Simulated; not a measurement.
Start of a relaxation of Sc-slab on hBN (a run towards one local minimum of the spacing) (the planes next to the gap being B/N below and Sc above; layers strained to one cell):

```yaml
crystal:
  lattice:
    - [6.63771, 0.00000, 0.00000]
    - [-3.31886, 5.74843, 0.00000]
    - [0.00000, 0.00000, 28.75000]
  atoms:
    - { symbol: B, position: [0.19048, 0.23809, 0.31304] }
    - { symbol: B, position: [0.33333, 0.66667, 0.31304] }
    - { symbol: B, position: [0.47619, 0.09524, 0.31304] }
    - { symbol: B, position: [0.61905, 0.52381, 0.31304] }
    - { symbol: B, position: [0.76190, 0.95238, 0.31304] }
    - { symbol: B, position: [0.90476, 0.38095, 0.31304] }
    - { symbol: B, position: [0.04762, 0.80952, 0.31304] }
    - { symbol: N, position: [0.23810, 0.04762, 0.31304] }
    - { symbol: N, position: [0.38095, 0.47619, 0.31304] }
    - { symbol: N, position: [0.52381, 0.90476, 0.31304] }
    - { symbol: N, position: [0.66667, 0.33333, 0.31304] }
    - { symbol: N, position: [0.80952, 0.76190, 0.31304] }
    - { symbol: N, position: [0.95238, 0.19048, 0.31304] }
    - { symbol: N, position: [0.09524, 0.61905, 0.31304] }
    - { symbol: Sc, position: [0.16667, 0.83333, 0.42087] }
    - { symbol: Sc, position: [0.16667, 0.33333, 0.42087] }
    - { symbol: Sc, position: [0.66667, 0.83333, 0.42087] }
    - { symbol: Sc, position: [0.66667, 0.33333, 0.42087] }
    - { symbol: Sc, position: [0.00000, 0.00000, 0.50957] }
    - { symbol: Sc, position: [0.00000, 0.50000, 0.50957] }
    - { symbol: Sc, position: [0.50000, 0.00000, 0.50957] }
    - { symbol: Sc, position: [0.50000, 0.50000, 0.50957] }
    - { symbol: Sc, position: [0.16667, 0.83333, 0.59826] }
    - { symbol: Sc, position: [0.16667, 0.33333, 0.59826] }
    - { symbol: Sc, position: [0.66667, 0.83333, 0.59826] }
    - { symbol: Sc, position: [0.66667, 0.33333, 0.59826] }
    - { symbol: Sc, position: [0.00000, 0.00000, 0.68696] }
    - { symbol: Sc, position: [0.00000, 0.50000, 0.68696] }
    - { symbol: Sc, position: [0.50000, 0.00000, 0.68696] }
    - { symbol: Sc, position: [0.50000, 0.50000, 0.68696] }
```

Calculation: PBE+D3(BJ) (plane waves to 420 eV, PAW). Spin–orbit coupling is left out. Its k-point mesh 6×6×1, Fermi–Dirac width 0.05 eV. A dipole correction is on.

Held fixed: the whole cell; x and y of atoms 23, 24, 25, 26, 27, 28, 29, 30 are held; free forces relaxed under 0.02 eV/Å.

Question: What does it relax into, and how much energy is released?

Answer: The energy falls by 1.360 eV, and the end has space group P3, which the start had and the run cannot lower; the largest move of an atom within the cell is 0.679 Å (B2).

```yaml
crystal:
  lattice:
    - [6.63771, 0.00000, 0.00000]
    - [-3.31886, 5.74843, 0.00000]
    - [0.00000, 0.00000, 28.75000]
  atoms:
    - { symbol: B, position: [0.19141, 0.23645, 0.32379] }
    - { symbol: B, position: [0.33333, 0.66667, 0.33665] }
    - { symbol: B, position: [0.47702, 0.09325, 0.33415] }
    - { symbol: B, position: [0.61624, 0.52298, 0.33415] }
    - { symbol: B, position: [0.76355, 0.95496, 0.32379] }
    - { symbol: B, position: [0.90675, 0.38376, 0.33415] }
    - { symbol: B, position: [0.04504, 0.80859, 0.32379] }
    - { symbol: N, position: [0.23706, 0.04400, 0.32701] }
    - { symbol: N, position: [0.37651, 0.47097, 0.32862] }
    - { symbol: N, position: [0.52903, 0.90554, 0.32862] }
    - { symbol: N, position: [0.66667, 0.33333, 0.33359] }
    - { symbol: N, position: [0.80694, 0.76294, 0.32701] }
    - { symbol: N, position: [0.95600, 0.19306, 0.32701] }
    - { symbol: N, position: [0.09446, 0.62349, 0.32862] }
    - { symbol: Sc, position: [0.17231, 0.81526, 0.40549] }
    - { symbol: Sc, position: [0.18474, 0.35706, 0.40549] }
    - { symbol: Sc, position: [0.64294, 0.82769, 0.40549] }
    - { symbol: Sc, position: [0.66667, 0.33333, 0.41617] }
    - { symbol: Sc, position: [0.00000, 0.00000, 0.49337] }
    - { symbol: Sc, position: [0.00725, 0.50117, 0.49714] }
    - { symbol: Sc, position: [0.49392, 0.99275, 0.49714] }
    - { symbol: Sc, position: [0.49883, 0.50608, 0.49714] }
    - { symbol: Sc, position: [0.16667, 0.83333, 0.58448] }
    - { symbol: Sc, position: [0.16667, 0.33333, 0.58448] }
    - { symbol: Sc, position: [0.66667, 0.83333, 0.58448] }
    - { symbol: Sc, position: [0.66667, 0.33333, 0.58332] }
    - { symbol: Sc, position: [0.00000, 0.00000, 0.67113] }
    - { symbol: Sc, position: [0.00000, 0.50000, 0.66966] }
    - { symbol: Sc, position: [0.50000, 0.00000, 0.66966] }
    - { symbol: Sc, position: [0.50000, 0.50000, 0.66966] }
```
